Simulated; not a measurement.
# GeSe in a strongly flattened wurtzite structure (space group P6_3mc, No. 186; a hypothetical phase, not in the database extracts checked)

```cif
data_Ge2Se2
_chemical_formula_sum 'Ge2 Se2'
_space_group_name_H-M_alt 'P 1'
_space_group_IT_number 1
_cell_length_a 4.79022
_cell_length_b 4.79022
_cell_length_c 5.86287
_cell_angle_alpha 90.000
_cell_angle_beta 90.000
_cell_angle_gamma 120.000
loop_
_space_group_symop_operation_xyz
  'x, y, z'
loop_
_atom_site_label
_atom_site_type_symbol
_atom_site_fract_x
_atom_site_fract_y
_atom_site_fract_z
_atom_site_occupancy
Ge1 Ge 0.66667 0.33333 0.03465 1
Ge2 Ge 0.33333 0.66667 0.53465 1
Se1 Se 0.66667 0.33333 0.59055 1
Se2 Se 0.33333 0.66667 0.09055 1
```

Computed with PBE, PAW, 420 eV (no SOC). k-mesh 8×8×6 (Γ-centred); smearing 0.05 eV (Fermi–Dirac).

| Item | Value |
|---|---|
| Volume per atom | 29.13 Å³ |
| Density | 4.32 g/cm³ |
| Band gap | 0.92 eV, indirect, M–K (60 % along) → K–Γ (73 % along) |
| Total energy | -4882.157 eV/atom (σ→0; compares only within this code and set-up) |

Relaxation from a wurtzite start shortened c from 6.97 to 5.86 Å and stretched a from 4.26 to 4.79 Å. Each Ge now lies nearly in the plane of three Se neighbours (2.78 Å), with a fourth Se along c at 2.60 Å, so the bonding is no longer that of regular tetrahedra. No phonon test of stability was made.
